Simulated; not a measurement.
KTaO3, response to strain

Start from KTaO3 in the cubic perovskite structure (space group Pm-3m, No. 221).

```yaml
crystal:
  lattice:
    - [4.02436, 0.00000, 0.00000]
    - [0.00000, 4.02436, 0.00000]
    - [0.00000, 0.00000, 4.02436]
  atoms:
    - { symbol: K, position: [0.00000, 0.00000, 0.00000] }
    - { symbol: Ta, position: [0.50000, 0.50000, 0.50000] }
    - { symbol: O, position: [0.50000, 0.00000, 0.50000] }
    - { symbol: O, position: [0.00000, 0.50000, 0.50000] }
    - { symbol: O, position: [0.50000, 0.50000, 0.00000] }
```

Cartesian axes are those of the cell as printed.

Strains are applied to the cell and any free atomic positions relax.

Calculations: PBE, without spin-orbit coupling.

Notes on the quantities. pressure: mean of the normal stresses, compression positive.

| change | band gap | pressure | smallest direct gap |
|---|---|---|---|
| base | 2.16 eV | 0.01 GPa | 2.78 eV |
| tensor shear ε_xy = +1.00 % | 2.12 eV | 0.02 GPa | 2.71 eV |
| tensor shear ε_xy = +1.67 % | 2.10 eV | 0.05 GPa | 2.65 eV |
| tensor shear ε_xy = +2.00 % | 2.08 eV | 0.07 GPa | 2.62 eV |
| tensor shear ε_xy = +0.67 % | 2.14 eV | 0.01 GPa | 2.73 eV |
| tensor shear ε_xy = +0.33 % | 2.15 eV | 0.01 GPa | 2.76 eV |

Spin-orbit coupling, missing from the scalar runs, can matter with Ta. No phonon test of stability was made.
